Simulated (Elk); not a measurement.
Input and output of a self-consistent single point for Li3Rh (Fm-3m, 4 atoms in the cell) (Elk).

Level of theory: PBEsol, all-electron FP-LAPW, Elk's shipped species files, APW+lo basis with extra local orbitals (Elk).

The change in words: lattice scaled by 0.98. Reference geometry:
```yaml
crystal:
  lattice:
    - [0.00000, 2.98141, 2.98141]
    - [2.98141, 0.00000, 2.98141]
    - [2.98141, 2.98141, 0.00000]
  atoms:
    - { symbol: Li, position: [0.25000, 0.25000, 0.25000] }
    - { symbol: Li, position: [0.75000, 0.75000, 0.75000] }
    - { symbol: Li, position: [0.50000, 0.50000, 0.50000] }
    - { symbol: Rh, position: [0.00000, 0.00000, 0.00000] }
```

Reference input (self-consistent single point, DFT, PBEsol, all-electron FP-LAPW, Elk's shipped species files, APW+lo basis with extra local orbitals): xctype = 22; rgkmax = 8; swidth = 0.00367493 Ha; ngridk = 5 5 5; gmaxvr = 16 1/bohr; nxlo = 2; lorbcnd = true; lmaxi = 3; maxscl = 100. This run's input differs from it in these lines:

```diff
@@ -28,5 +28,5 @@
 avec
-    0.0000000000    5.6340483652    5.6340483652
-    5.6340483652    0.0000000000    5.6340483652
-    5.6340483652    5.6340483652    0.0000000000
+    0.0000000000    5.5213677759    5.5213677759
+    5.5213677759    0.0000000000    5.5213677759
+    5.5213677759    5.5213677759    0.0000000000
```

Log, with long lists cut:

```
│ Self-consistent loop started │
│ Loop number : 1 │
 total energy                :     -4793.34168812
│ Loop number : 2 │
 total energy                :     -4794.26875714
RMS change in Kohn-Sham potential (target) :    24.24469076     (  0.1000000000E-05)
Absolute change in total energy (target)   :   0.9270690236     (  0.1000000000E-03)
│ Loop number : 3 │
 total energy                :     -4751.86011500
RMS change in Kohn-Sham potential (target) :    18.50948244     (  0.1000000000E-05)
Absolute change in total energy (target)   :    42.17687489     (  0.1000000000E-03)
│ Loop number : 4 │
   [... lines left out ...]
Absolute change in total energy (target)   :   0.1629682746E-02 (  0.1000000000E-03)
│ Loop number : 17 │
 total energy                :     -4805.34540877
RMS change in Kohn-Sham potential (target) :   0.4864021046E-05 (  0.1000000000E-05)
Absolute change in total energy (target)   :   0.3437367977E-03 (  0.1000000000E-03)
│ Loop number : 18 │
 total energy                :     -4805.34541246
RMS change in Kohn-Sham potential (target) :   0.9648324273E-06 (  0.1000000000E-05)
Absolute change in total energy (target)   :   0.8962284846E-04 (  0.1000000000E-03)
Convergence targets achieved

│ Loop number : 19 │

Energies :
 Fermi                       :     0.140666757648
 total energy                :     -4805.34540508

Density of states at Fermi energy :    10.81557766
 (states/Hartree/unit cell)

Estimated indirect band gap :   0.2428683029E-01
 from k-point      9 to k-point      6
Estimated direct band gap   :   0.2709820391E-01
 at k-point      6

Charges :
 core                        :    28.00000000
 valence                     :    26.00000000
 interstitial                :    3.258176081
 muffin-tins (core leakage)
  species :    1 (Li)
   atom    1                 :    2.239066750     (   0.000000000    )
   atom    2                 :    2.239066750     (   0.000000000    )
   atom    3                 :    2.187661777     (   0.000000000    )
  species :    2 (Rh)
   atom    1                 :    44.07602864     (  0.1135438410E-07)
 total in muffin-tins        :    50.74182392
 total calculated charge     :    54.00359347
 total charge                :    54.00000000
 error                       :   0.3593467265E-02

│ Self-consistent loop stopped │
```

The run converged in 19 iterations. The count includes the last loop, which Elk runs after its targets are met. Against the reference run the free energy rises by 2.5 meV/atom and the gap on the mesh goes from 0.615 to 0.661 eV. This is only the spacing of levels at the points of a coarse 5×5×5 mesh: bands may cross the Fermi level between them, so it doesn't show that Li3Rh is an insulator.

The starting cell comes from a database of computed structures (which also holds hypothetical and non-ambient phases and stackings), without a prior relaxation at this level. For this run, on top of that: lattice scaled by 0.98. Values depend on the basis (sphere radii, cutoffs, local orbitals), which need not be converged.
